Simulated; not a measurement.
Response to strain in KMgF3

The reference is KMgF3 in the cubic perovskite structure (space group Pm-3m, No. 221; a = 4.0541 Å). Axes: x, y, z lie along the cube axes.

Strains are applied to the cell and any free atomic positions relax; under biaxial strain the out-of-plane vector relaxes too.

Computed with an electronic-structure code, PBE, PAW, cutoff 420 eV, no SOC.

| biaxial strain, plane normal [001], relaxed out of plane (%) | out-of-plane strain (%) |
|---|---|
| 0 | 0.00 |
| 0.6 | ? |
| 1.2 | -0.73 |
| 1.8 | -1.08 |
| 3 | -1.73 |

### Question
Fit ε⊥ = −νε + γε² (strains in %) to the rows shown and predict the withheld row.

### Answer
Least squares on the printed values gives ν = 0.63 (the biaxial Poisson response) and γ = 0.018 (largest residual 0.00 %); this predicts -0.37 %, and the run gives -0.36 %, in agreement.

No phonon test of stability was made.
